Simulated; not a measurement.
Consider the following.

```
CELL_PARAMETERS angstrom
      0.00000     2.16266     2.16266
      2.16266     0.00000     2.16266
      2.16266     2.16266     0.00000
ATOMIC_POSITIONS crystal
  Li 0.00000 0.00000 0.00000
```

Computed with PBE, DFPT electron-phonon coupling, linearised Boltzmann equation (plane waves, PAW, scalar-relativistic). Condition of this run: functional PBE. How the cell was made: relaxed with this functional, without spin-orbit coupling.

What phonon-limited resistivity does this give at 300 K?

9.8 μΩ·cm.

How long is the mean free path there?

10.5 nm, weighted by the current that each state carries. Wires not much wider than this gain resistivity from their walls.

A metal at this level (no band gap). Only scattering by harmonic phonons is included (no impurities, grain boundaries, electron-electron scattering or thermal expansion). Spin-orbit coupling is left out. Halving the electron mesh (32x32x32) moves the resistivity by up to 1 % at 300 K, the mean free path by up to 4 %. Smearing 0.20 eV; phonons on a 6x6x6 q mesh, which this run doesn't test.

Li (Fm-3m) is not the form stable at room temperature and pressure; it is a metastable, high-pressure, high- or low-temperature or hypothetical form.
